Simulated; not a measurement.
**Effect of holes 2.0×10^22 cm⁻³ on hypothetical P4_2/mnm GaN**

The parent structure is GaN (space group P4_2/mnm, No. 136; a = 5.4704 Å, c = 3.1829 Å; a hypothetical phase, not in the database extracts checked).

The change: hole doping at 2.0×10^22 cm⁻³ (1.90 per cell), with a uniform compensating background at fixed cell and a 300 K Fermi–Dirac width.

The values are results of PBEsol (plane waves to 420 eV, PAW, no spin-orbit coupling), not measurements. Γ-centred 9×9×15 mesh, Fermi–Dirac width 0.0259 eV.

| quantity | base | changed | shift |
|---|---|---|---|
| gap between the host's bands | 1.87 eV | 2.37 eV | +0.495 eV |
| largest internal atomic displacement | – | 0.032 Å | – |
| Fermi level relative to the doped band's edge (positive inside the band; to 0.05 eV) | – | +0.75 eV | – |

Final structure:

```yaml
crystal:
  lattice:
    - [5.47037, 0.00000, 0.00000]
    - [0.00000, 5.47037, 0.00000]
    - [0.00000, 0.00000, 3.18290]
  atoms:
    - { symbol: Ga, position: [0.31649, 0.68351, 0.00000] }
    - { symbol: Ga, position: [0.68351, 0.31649, 0.00000] }
    - { symbol: Ga, position: [0.81649, 0.81649, 0.50000] }
    - { symbol: Ga, position: [0.18351, 0.18351, 0.50000] }
    - { symbol: N, position: [0.32054, 0.32054, 0.00000] }
    - { symbol: N, position: [0.67946, 0.67946, 0.00000] }
    - { symbol: N, position: [0.17946, 0.82054, 0.50000] }
    - { symbol: N, position: [0.82054, 0.17946, 0.50000] }
```
Cell charge +1.90496.

Cost of the whole job for the changed cell (relaxation, final SCF and bands): roughly 2.5 core-minutes.

Charged cell with a jellium background: band edges are those of the host's band count, energies are not comparable with the neutral cell, and many-body gap narrowing is missing. Both runs are non-spin-polarised, so magnetism from holes in the N 2p bands was not tested. No phonon test of stability was made.

The program is a code for electronic structure.
